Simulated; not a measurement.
Step 2 of the relaxation of C vacancy + 1 H in 4H silicon carbide, charge −1: positions (Å) and forces (eV/Å). Calculation: PBE, PAW (plane waves to 420 eV). 2×2×2 shifted k-points, no spin polarisation. The relaxation began from the geometry relaxed at the charge before, with small random moves. Other starts of this defect can end lower.

```
96
Lattice="9.2823 0.0000 0.0000 0.0000 10.7182 0.0000 0.0000 0.0000 10.1293" Properties=species:S:1:pos:R:3:forces:R:3 pbc="T T T"
Si    -0.0064    -0.0730     5.0857   -0.1890   -0.0330   -0.2547
Si    -0.0136     0.0019    10.1415   -0.0480    0.1176    0.0696
Si    -0.1564     1.8256     2.6616    0.0270   -0.1150   -0.0121
Si     0.0316     3.5522     7.5632   -0.4327   -0.1083    0.2878
Si     1.5446     0.8862     7.5912   -0.2471    0.1080    0.1938
Si     1.5382     2.7512     5.1149   -0.2889    0.0937    0.0063
Si     1.5242     2.6732    10.1572   -0.1745   -0.0574   -0.0053
Si     1.5364     4.4879     2.5464   -0.1220   -0.5258    0.0682
C     -0.0350     0.0178     1.9206    0.0509   -0.0270   -0.0007
C      0.0082    -0.0598     6.9826   -0.2246    0.3943    0.3838
C     -0.0114     3.5652     9.4938    0.0046    0.0587   -0.1492
C      1.5333     0.8915     9.5145    0.0620   -0.0664   -0.1272
C      1.4855     2.6664     1.9443   -0.0561    0.3107    0.2987
C      1.5809     2.6914     7.0104    0.4022   -0.0872    0.1435
C      1.5801     4.5224     4.4351    0.0565    0.2792    0.1438
Si     0.0021     5.3513     5.0683   -0.1608   -0.1288   -0.5555
Si    -0.0073     5.3490    10.1222    0.0405   -0.0511    0.0696
Si    -0.0173     7.1464     2.5357    0.0361   -0.0499   -0.0195
Si    -0.0040     8.9127     7.6106    0.0631   -0.2268    0.0411
Si     1.5561     6.2413     7.5950   -0.0826   -0.0813    0.0106
Si     1.5518     8.0152     5.0668   -0.0842    0.2550   -0.0712
Si     1.5331     8.0355    10.1412    0.0804   -0.0216   -0.1058
Si     1.5213     9.8336     2.5364   -0.1097    0.1486    0.1660
C     -0.0072     5.3599     1.8941   -0.1570    0.0908   -0.1119
C      0.0032     5.3410     6.9537    0.0804    0.1702    0.1526
C     -0.0082     7.1453     4.4365   -0.0024   -0.0943    0.1006
C     -0.0110     8.9209     9.5156   -0.0123   -0.0484    0.0453
C      1.5438     6.2466     9.5009   -0.0743    0.0714   -0.0040
C      1.5328     8.0533     1.9068   -0.0344   -0.2331   -0.0600
C      1.5482     8.0193     6.9680   -0.0476    0.0520   -0.0022
C      1.5570     9.7990     4.4407   -0.1067   -0.5085   -0.1331
Si     3.0654    -0.0032     5.0615    0.2214    0.4602   -0.0941
Si     3.0789     0.0000    10.1435    0.0068    0.0684   -0.0957
Si     3.0499     1.7947     2.5481   -0.1704   -0.0511    0.0543
Si     3.1125     3.5697     7.6169   -0.0159   -0.1027   -0.0366
Si     4.6364     0.8856     7.5911    0.0068   -0.0055   -0.0342
Si     4.6497     2.6672     5.0540   -0.0029    0.0092   -0.1316
Si     4.6323     2.6785    10.1267   -0.0618   -0.0421   -0.0157
Si     4.6162     4.4598     2.5290    0.0624    0.0022   -0.0405
C      3.0697     0.0079     1.9108    0.0678   -0.0989   -0.0820
C      3.0768     0.0037     6.9556    0.2716   -0.2365    0.1375
C      3.0736     1.8065     4.4376    0.1303   -0.3223    0.1457
C      3.0843     3.5730     9.5224    0.1121    0.0507    0.1061
C      4.6271     0.8913     9.4990   -0.0068   -0.0747    0.0031
C      4.5901     2.6707     1.8965    0.4142    0.1337   -0.0738
C      4.6511     2.6659     6.9470   -0.0081    0.0541    0.1563
C      4.6412     4.4541     4.4281    0.0467   -0.0088    0.0520
Si     3.1178     5.3643     5.0670   -0.1557    0.0136   -0.0809
Si     3.0871     5.3614    10.1335    0.0286   -0.0832    0.0503
Si     3.0815     7.1577     2.5445    0.0231   -0.0626    0.0081
Si     3.0841     8.9298     7.5970    0.0617    0.0347   -0.0250
Si     4.6458     6.2485     7.5923    0.0506   -0.0884   -0.0670
Si     4.6459     8.0592     5.0664   -0.0935   -0.1494   -0.0940
Si     4.6321     8.0397    10.1274    0.0300    0.0065    0.0331
Si     4.6219     9.8343     2.5403    0.0638    0.0662   -0.0374
C      3.0732     5.3706     1.9020    0.1705    0.0926   -0.1039
C      3.1056     5.3500     6.9668    0.0392    0.0658    0.0361
C      3.1071     7.1506     4.4482    0.1401    0.0615   -0.0525
C      3.0845     8.9323     9.5034   -0.0592   -0.0312    0.0456
C      4.6352     6.2525     9.4947   -0.0235    0.0332    0.0037
C      4.6292     8.0481     1.9016   -0.0922   -0.0383   -0.0785
C      4.6410     8.0387     6.9616   -0.0330   -0.0077    0.0675
C      4.6386     9.8444     4.4440   -0.1026   -0.0061   -0.0858
Si     6.1981     0.0188     5.0412   -0.0977   -0.1810    0.4204
Si     6.1820    -0.0045    10.1157   -0.0188    0.1139    0.1034
Si     6.1670     1.7900     2.5155   -0.2980    0.0447    0.1776
Si     6.2156     3.5437     7.5415    0.1284   -0.1543   -0.1236
Si     7.7418     0.8852     7.5813    0.2557   -0.3611   -0.3771
Si     7.8806     2.6353     4.8753    0.5325    0.3128   -0.2244
Si     7.7187     2.6767    10.1083    0.0873   -0.0260   -0.0274
Si     7.7105     4.4715     2.5110    0.0011    0.0299   -0.0938
C      6.1734     0.0037     1.8935   -0.1121   -0.0993   -0.1966
C      6.1840    -0.0055     6.9610    0.0443   -0.0180   -0.1754
C      6.2285     1.7866     4.4260   -0.5592    0.0803   -0.4069
C      6.1815     3.5591     9.4621   -0.0091    0.0996   -0.1107
C      7.7270     0.8912     9.4745   -0.0281   -0.0208    0.3255
C      7.6781     2.6898     1.8495   -0.2437    0.3605   -0.3426
C      7.8037     2.6218     6.8590    0.0863    0.2815    0.1625
C      7.7145     4.4675     4.3973    0.2813    0.4087    0.1914
Si     6.1880     5.3438     5.0466   -0.0328   -0.0915   -0.0386
Si     6.1769     5.3492    10.1069    0.0507   -0.0591    0.0391
Si     6.1649     7.1363     2.5282    0.0751    0.0416    0.0896
Si     6.1891     8.9257     7.5886    0.0254    0.0544    0.0621
Si     7.7389     6.2359     7.5876   -0.0314   -0.0978    0.0652
Si     7.7153     8.0151     5.0635    0.0712    0.1104   -0.0800
Si     7.7251     8.0260    10.1333    0.0049    0.0161   -0.0661
Si     7.7145     9.8282     2.5327    0.0509   -0.3120    0.1808
C      6.1584     5.3585     1.8761    0.0074   -0.0593   -0.0128
C      6.1968     5.3382     6.9458   -0.0488    0.1471    0.0543
C      6.1692     7.1288     4.4375   -0.0292    0.0356   -0.0915
C      6.1826     8.9275     9.4974   -0.0126   -0.0594   -0.0149
C      7.7293     6.2415     9.4954   -0.0241    0.0395   -0.0760
C      7.7131     8.0196     1.8932    0.0104    0.2823    0.1183
C      7.7335     8.0154     6.9640   -0.0492    0.1017    0.0066
C      7.6940     9.7814     4.4401    0.2573   -0.2356   -0.1171
H      0.4797     1.4555     4.9495    0.2532   -0.2142    0.3391
```

The cell's energy here lies 0.22 eV above the relaxed end, reached after 9 steps.
